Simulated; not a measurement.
Input:

```xyz
2
Lattice="0.0000 2.2860 2.2080 2.2860 0.0000 2.2080 2.2860 2.2860 0.0000" Properties=species:S:1:pos:R:3 pbc="T T T"
Ga     0.0000     0.0000     0.0000
N      1.1430     1.1430     1.1040
```

All values below come from PBE with spin-orbit coupling, rigid bands (plane waves, PAW). Condition of this run: biaxial stress in (001) of -4 GPa (compression positive) (the target of the relaxation). How the cell was made: cell and atoms relaxed with PBEsol, then loaded as said.

Question: Predict the electron conductivity mass (n e² τ/σ) at 300 K, by direction if it differs.

Answer: 0.166 (x), 0.166 (y), 0.157 (z) mₑ.

Question: What conductivity effective mass do dilute holes have at 300 K?

Answer: 0.95 (x), 0.95 (y), 0.53 (z) mₑ.

Question: And the band gap?

Answer: 1.56 eV at this level; semilocal functionals usually fall short of the measured gap.

Rigid bands, one relaxation time for all states, no polarons. Geometry: cell and atoms relaxed with PBEsol.
